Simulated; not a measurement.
**Be: response to strain**

The parent structure is Be in the hcp (Mg type) structure (space group P6_3/mmc, No. 194; relaxed with 0.1 eV smearing).

```yaml
crystal:
  lattice:
    - [2.25515, 0.00000, 0.00000]
    - [-1.12758, 1.95302, 0.00000]
    - [0.00000, 0.00000, 3.55800]
  atoms:
    - { symbol: Be, position: [0.66667, 0.33333, 0.75000] }
    - { symbol: Be, position: [0.33333, 0.66667, 0.25000] }
```

Cartesian axes are those of the cell as printed.

Strains are applied to the cell and any free atomic positions relax; under biaxial strain the out-of-plane vector relaxes too.

Level of theory: PBEsol (PAW; 420 eV plane waves; scalar-relativistic without spin-orbit coupling).

Candidates:
(a) biaxial strain −3.00 %, plane normal [001], relaxed out of plane
(b) biaxial strain −0.50 %, plane normal [001], relaxed out of plane
(c) biaxial strain +1.00 %, plane normal [001], relaxed out of plane

Notes on the quantities. in-plane stress: mean in-plane stress (compression positive).

Question: Order them by in-plane stress, lowest first.

Answer: (c) biaxial strain +1.00 %, plane normal [001], relaxed out of plane (-3.3 GPa), (b) biaxial strain −0.50 %, plane normal [001], relaxed out of plane (+1.8 GPa), (a) biaxial strain −3.00 %, plane normal [001], relaxed out of plane (+12.1 GPa)

Whether these cells are dynamically stable was not tested.
